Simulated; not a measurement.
Consider this model of liquid or glassy (it is in mid-quench) Si₂₄O₄₇H₂. The frame is taken from the quench, at a set temperature of 2320 K (mean kinetic temperature of the ramp that ends there 2244 K), run with the CHGNet potential and a short-range wall. O atoms were pushed apart under 1.9 Å during the dynamics, to hinder bonds among them. The volume is set by the preparation, not predicted. It is a model cell: composition and starting density were chosen by hand, and all elements were melted together. Formal charges leave 4 electrons over. The stretch lasted under a few ps.

```
H2O47Si24
1.0
   10.45996     0.00000     0.00000
    0.00000    10.45996     0.00000
    0.00000     0.00000    10.45996
Si O H
24 47 2
Direct
  0.66828   0.91454   0.86358
  0.27464   0.73132   0.63278
  0.73942   0.72743   0.29944
  0.57123   0.63916   0.97562
  0.21213   0.44373   0.51719
  0.65703   0.98856   0.58873
  0.96735   0.84762   0.90946
  0.64854   0.97964   0.16266
  0.47978   0.81892   0.41876
  0.30014   0.64280   0.90615
  0.86006   0.17481   0.27591
  0.06931   0.03216   0.08655
  0.82236   0.71964   0.56312
  0.94705   0.37036   0.63923
  0.01427   0.53655   0.89773
  0.03665   0.90229   0.63815
  0.68479   0.45486   0.61676
  0.19726   0.44570   0.22010
  0.62044   0.39707   0.91384
  0.36126   0.69337   0.17990
  0.22053   0.23672   0.99187
  0.90462   0.14998   0.54616
  0.91855   0.47055   0.18651
  0.36614   0.03370   0.06284
  0.28676   0.72226   0.78421
  0.53572   0.96399   0.48094
  0.97471   0.07928   0.20433
  0.87999   0.72452   0.40076
  0.28164   0.56774   0.20026
  0.71867   0.11905   0.22923
  0.18107   0.86035   0.61953
  0.77600   0.59079   0.20979
  0.48199   0.02552   0.18808
  0.80040   0.37159   0.55292
  0.88240   0.32649   0.22082
  0.09270   0.13963   0.98209
  0.17240   0.55315   0.90839
  0.60587   0.98879   0.74177
  0.94378   0.76530   0.61817
  0.06518   0.51910   0.23397
  0.01795   0.87743   0.04306
  0.64873   0.98098   0.00298
  0.19232   0.33348   0.11399
  0.70725   0.83676   0.21346
  0.19765   0.39251   0.36635
  0.56153   0.41791   0.51988
  0.23308   0.61476   0.54231
  0.04027   0.94965   0.80343
  0.37035   0.79596   0.30471
  0.25630   0.73660   0.04839
  0.92844   0.47412   0.75394
  0.93359   0.21119   0.39924
  0.74596   0.59580   0.58893
  0.72838   0.84459   0.59168
  0.60528   0.72595   0.37745
  0.35868   0.15154   0.97378
  0.73244   0.12153   0.55729
  0.63682   0.44463   0.76339
  0.41176   0.78387   0.56308
  0.60354   0.76834   0.85928
  0.43956   0.57522   0.89685
  0.31795   0.34886   0.54574
  0.97512   0.45641   0.02126
  0.09498   0.40002   0.59347
  0.97264   0.20734   0.67173
  0.22567   0.00460   0.14018
  0.68898   0.53180   0.98042
  0.95865   0.00756   0.55476
  0.81906   0.87256   0.87671
  0.51855   0.67519   0.11862
  0.98198   0.69269   0.88438
  0.52047   0.37046   0.45027
  0.27083   0.27187   0.52729
```

All values below come from PBE, scalar-relativistic without spin-orbit coupling (plane waves to 420 eV, PAW). Sampling: the zone centre alone; Fermi-Dirac width 0.1 eV; no spin polarisation.

What static pressure (without the ions' kinetic part) does the frame have on this sampling and cutoff?

-2.98 GPa

List the forces that the calculation returns.


```json
[
 {"atom": "Si1", "Fx": "0.68", "Fy": "-2.97", "Fz": "0.41"},
 {"atom": "Si2", "Fx": "1.73", "Fy": "2.72", "Fz": "-2.66"},
 {"atom": "Si3", "Fx": "4.77", "Fy": "-7.14", "Fz": "3.69"},
 {"atom": "Si4", "Fx": "0.35", "Fy": "2.11", "Fz": "-2.77"},
 {"atom": "Si5", "Fx": "-0.67", "Fy": "6.13", "Fz": "-3.55"},
 {"atom": "Si6", "Fx": "-1.16", "Fy": "-2.97", "Fz": "-0.29"},
 {"atom": "Si7", "Fx": "-0.94", "Fy": "-1.04", "Fz": "-5.46"},
 {"atom": "Si8", "Fx": "-1.87", "Fy": "1.87", "Fz": "-0.58"},
 {"atom": "Si9", "Fx": "0.60", "Fy": "0.05", "Fz": "3.55"},
 {"atom": "Si10", "Fx": "-2.53", "Fy": "-0.17", "Fz": "4.53"},
 {"atom": "Si11", "Fx": "1.01", "Fy": "-0.01", "Fz": "-5.95"},
 {"atom": "Si12", "Fx": "0.50", "Fy": "-3.18", "Fz": "2.74"},
 {"atom": "Si13", "Fx": "-3.69", "Fy": "2.36", "Fz": "-5.52"},
 {"atom": "Si14", "Fx": "0.33", "Fy": "0.26", "Fz": "1.43"},
 {"atom": "Si15", "Fx": "-0.20", "Fy": "2.30", "Fz": "-1.59"},
 {"atom": "Si16", "Fx": "-2.08", "Fy": "-1.52", "Fz": "3.35"},
 {"atom": "Si17", "Fx": "-2.78", "Fy": "0.13", "Fz": "-2.49"},
 {"atom": "Si18", "Fx": "-1.52", "Fy": "-1.20", "Fz": "1.57"},
 {"atom": "Si19", "Fx": "0.72", "Fy": "-0.23", "Fz": "-0.18"},
 {"atom": "Si20", "Fx": "0.36", "Fy": "2.85", "Fz": "-2.78"},
 {"atom": "Si21", "Fx": "-0.93", "Fy": "1.59", "Fz": "-1.55"},
 {"atom": "Si22", "Fx": "-3.38", "Fy": "-2.05", "Fz": "-0.77"},
 {"atom": "Si23", "Fx": "0.15", "Fy": "2.83", "Fz": "-1.98"},
 {"atom": "Si24", "Fx": "0.97", "Fy": "-4.65", "Fz": "4.94"},
 {"atom": "O25", "Fx": "0.07", "Fy": "1.81", "Fz": "-2.54"},
 {"atom": "O26", "Fx": "0.83", "Fy": "-0.41", "Fz": "-0.92"},
 {"atom": "O27", "Fx": "-0.73", "Fy": "0.28", "Fz": "-0.47"},
 {"atom": "O28", "Fx": "-4.66", "Fy": "0.25", "Fz": "-0.08"},
 {"atom": "O29", "Fx": "2.74", "Fy": "-0.80", "Fz": "0.85"},
 {"atom": "O30", "Fx": "0.47", "Fy": "-1.72", "Fz": "0.15"},
 {"atom": "O31", "Fx": "0.55", "Fy": "-0.50", "Fz": "-1.26"},
 {"atom": "O32", "Fx": "2.35", "Fy": "-1.05", "Fz": "0.50"},
 {"atom": "O33", "Fx": "1.69", "Fy": "-1.06", "Fz": "-1.42"},
 {"atom": "O34", "Fx": "4.14", "Fy": "-1.23", "Fz": "1.75"},
 {"atom": "O35", "Fx": "-1.33", "Fy": "-0.35", "Fz": "-0.66"},
 {"atom": "O36", "Fx": "0.36", "Fy": "1.30", "Fz": "-0.81"},
 {"atom": "O37", "Fx": "-0.10", "Fy": "-2.00", "Fz": "-0.68"},
 {"atom": "O38", "Fx": "0.64", "Fy": "0.96", "Fz": "-0.12"},
 {"atom": "O39", "Fx": "7.84", "Fy": "2.90", "Fz": "4.21"},
 {"atom": "O40", "Fx": "-5.24", "Fy": "0.70", "Fz": "-0.48"},
 {"atom": "O41", "Fx": "1.69", "Fy": "3.94", "Fz": "4.14"},
 {"atom": "O42", "Fx": "-0.26", "Fy": "0.88", "Fz": "1.86"},
 {"atom": "O43", "Fx": "1.12", "Fy": "-0.66", "Fz": "0.50"},
 {"atom": "O44", "Fx": "-0.94", "Fy": "7.97", "Fz": "-5.03"},
 {"atom": "O45", "Fx": "0.59", "Fy": "0.42", "Fz": "-0.06"},
 {"atom": "O46", "Fx": "1.08", "Fy": "1.04", "Fz": "1.17"},
 {"atom": "O47", "Fx": "-0.74", "Fy": "-4.23", "Fz": "-0.37"},
 {"atom": "O48", "Fx": "-0.74", "Fy": "-2.27", "Fz": "-2.01"},
 {"atom": "O49", "Fx": "0.47", "Fy": "-1.01", "Fz": "-0.94"},
 {"atom": "O50", "Fx": "4.14", "Fy": "-0.95", "Fz": "-0.65"},
 {"atom": "O51", "Fx": "1.43", "Fy": "0.05", "Fz": "2.39"},
 {"atom": "O52", "Fx": "0.31", "Fy": "-1.17", "Fz": "5.87"},
 {"atom": "O53", "Fx": "-1.32", "Fy": "-1.43", "Fz": "0.95"},
 {"atom": "O54", "Fx": "-0.59", "Fy": "1.23", "Fz": "-0.50"},
 {"atom": "O55", "Fx": "-1.90", "Fy": "-0.10", "Fz": "1.48"},
 {"atom": "O56", "Fx": "-0.72", "Fy": "2.83", "Fz": "-1.66"},
 {"atom": "O57", "Fx": "2.49", "Fy": "-0.11", "Fz": "-0.32"},
 {"atom": "O58", "Fx": "0.33", "Fy": "-0.64", "Fz": "-0.84"},
 {"atom": "O59", "Fx": "-0.59", "Fy": "-0.98", "Fz": "-0.77"},
 {"atom": "O60", "Fx": "-1.08", "Fy": "-1.90", "Fz": "2.98"},
 {"atom": "O61", "Fx": "1.31", "Fy": "-0.14", "Fz": "1.58"},
 {"atom": "O62", "Fx": "4.52", "Fy": "-2.65", "Fz": "2.66"},
 {"atom": "O63", "Fx": "-2.30", "Fy": "0.13", "Fz": "1.46"},
 {"atom": "O64", "Fx": "-4.21", "Fy": "-0.44", "Fz": "1.03"},
 {"atom": "O65", "Fx": "-1.19", "Fy": "3.58", "Fz": "-0.58"},
 {"atom": "O66", "Fx": "-0.46", "Fy": "0.85", "Fz": "-0.95"},
 {"atom": "O67", "Fx": "-2.17", "Fy": "0.51", "Fz": "-0.41"},
 {"atom": "O68", "Fx": "1.39", "Fy": "-1.55", "Fz": "-0.61"},
 {"atom": "O69", "Fx": "-0.80", "Fy": "1.04", "Fz": "-0.36"},
 {"atom": "O70", "Fx": "-2.11", "Fy": "0.31", "Fz": "0.62"},
 {"atom": "O71", "Fx": "-0.23", "Fy": "-1.03", "Fz": "0.24"},
 {"atom": "H72", "Fx": "0.91", "Fy": "0.31", "Fz": "0.98"},
 {"atom": "H73", "Fx": "0.54", "Fy": "-1.02", "Fz": "0.06"}
]
```
(forces in eV/Å)
